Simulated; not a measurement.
# A computed series for MgS: response to strain

Base system: MgS in the rock salt structure (space group Fm-3m, No. 225; a = 5.2297 Å). Axes: x, y, z lie along the cube axes.

Strains are applied to the cell and any free atomic positions relax; under biaxial strain the out-of-plane vector relaxes too.

Computed with DFT with PBE, PAW potentials and a 420 eV plane-wave cutoff, no spin-orbit coupling.

```json
[
 {"biaxial strain, plane normal [001], relaxed out of plane (%)": "0", "band gap (eV)": "2.76"},
 {"biaxial strain, plane normal [001], relaxed out of plane (%)": "0.5", "band gap (eV)": "2.71"},
 {"biaxial strain, plane normal [001], relaxed out of plane (%)": "1", "band gap (eV)": "?"},
 {"biaxial strain, plane normal [001], relaxed out of plane (%)": "1.5", "band gap (eV)": "2.61"},
 {"biaxial strain, plane normal [001], relaxed out of plane (%)": "2", "band gap (eV)": "2.56"},
 {"biaxial strain, plane normal [001], relaxed out of plane (%)": "2.5", "band gap (eV)": "2.52"},
 {"biaxial strain, plane normal [001], relaxed out of plane (%)": "3", "band gap (eV)": "2.48"}
]
```

Task: Fit E_g = E₀ + Dε (ε in %) to the rows shown and predict the withheld row.

Result: Least squares on the printed values gives E₀ = 2.76 eV, D = -94.4 meV per % of strain (largest residual 0.01 eV); this predicts 2.66 eV, and the run gives 2.66 eV, in agreement.

Whether these cells are dynamically stable was not tested.
